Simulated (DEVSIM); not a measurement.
**abrupt In0.49Ga0.51P p-n junction**

System: abrupt In0.49Ga0.51P p-n junction, at 250 K.

| layer (left to right) | material | thickness (μm) | Nd (cm⁻³) | Na (cm⁻³) | τn (s) | τp (s) |
|---|---|---|---|---|---|---|
| 1 | In0.49Ga0.51P | 0.260 | - | 3.7e17 | 3.9e-10 | 3.9e-10 |
| 2 | In0.49Ga0.51P | 13.0 | 1.9e16 | - | 3.9e-10 | 3.9e-10 |

Left contact: ohmic. Right contact: ohmic. Voltage is applied to the left contact. Recombination: SRH at mid-gap. Mobility is μmin + (μ − μmin)/(1 + (N/Nref)^α).

This is a model device: material constants are rounded textbook-type values typed into the input, and sizes, dopings and lifetimes were drawn at random. Values at 300 K; Nc and Nv go as T^1.5, mobilities as T to minus their exponent, the gap by Varshni's rule with the affinity fixed.

```tsv
parameter	In0.49Ga0.51P
gap (eV)	1.89
affinity (eV)	4
permittivity	11.8
Nc (cm⁻³)	9e17
Nv (cm⁻³)	1.3e19
μn (cm²/Vs)	1500
μp (cm²/Vs)	80
μn,min	400
μp,min	15
Nref,n	2e16
Nref,p	1.5e17
αn	0.7
αp	0.8
T exponent of μn	1.66
T exponent of μp	2
Varshni α (eV/K)	0.0005
Varshni β (K)	250
```

Simulated with DEVSIM: 1D drift-diffusion, Boltzmann statistics, complete ionisation; no tunnelling, impact ionisation, image-force lowering or self-heating.

```
Quantity                                           Result
---------------------------------------------  ----------
Potential step across the device at zero bias     1.761 V
Largest field in the device at zero bias       98000 V/cm
Dark forward voltage at 1 A/cm²                   1.555 V
Dark forward voltage at 100 A/cm²                 1.711 V
```

Dark forward current:

```json
[
 {"V (V)": "0.25", "J (A/cm²)": "1.1e-14"},
 {"V (V)": "0.35", "J (A/cm²)": "1.1e-13"},
 {"V (V)": "0.40", "J (A/cm²)": "3.7e-13"},
 {"V (V)": "0.50", "J (A/cm²)": "3.9e-12"},
 {"V (V)": "0.55", "J (A/cm²)": "1.3e-11"},
 {"V (V)": "0.65", "J (A/cm²)": "1.4e-10"},
 {"V (V)": "0.70", "J (A/cm²)": "4.4e-10"},
 {"V (V)": "0.80", "J (A/cm²)": "4.8e-9"},
 {"V (V)": "0.85", "J (A/cm²)": "1.6e-8"},
 {"V (V)": "0.95", "J (A/cm²)": "1.7e-7"},
 {"V (V)": "1.05", "J (A/cm²)": "1.9e-6"},
 {"V (V)": "1.10", "J (A/cm²)": "6.3e-6"},
 {"V (V)": "1.20", "J (A/cm²)": "7.1e-5"},
 {"V (V)": "1.25", "J (A/cm²)": "0.00024"},
 {"V (V)": "1.35", "J (A/cm²)": "0.0029"},
 {"V (V)": "1.40", "J (A/cm²)": "0.010"},
 {"V (V)": "1.50", "J (A/cm²)": "0.17"},
 {"V (V)": "1.55", "J (A/cm²)": "0.84"},
 {"V (V)": "1.65", "J (A/cm²)": "26"},
 {"V (V)": "1.75", "J (A/cm²)": "180"},
 {"V (V)": "1.80", "J (A/cm²)": "280"},
 {"V (V)": "1.90", "J (A/cm²)": "530"},
 {"V (V)": "1.95", "J (A/cm²)": "660"},
 {"V (V)": "2.05", "J (A/cm²)": "940"},
 {"V (V)": "2.10", "J (A/cm²)": "1100"},
 {"V (V)": "2.20", "J (A/cm²)": "1400"},
 {"V (V)": "2.25", "J (A/cm²)": "1500"},
 {"V (V)": "2.35", "J (A/cm²)": "1800"}
]
```

Small-signal capacitance in reverse bias (quasi-static):

```tsv
V (V)	C (nF/cm²)
-0.2	28.1
-0.5	26.1
-1	23.6
-1.5	21.7
-2	20.2
-3	17.9
-4	16.3
-5	15.0
-6.5	13.6
-8	12.5
-10	11.4
```
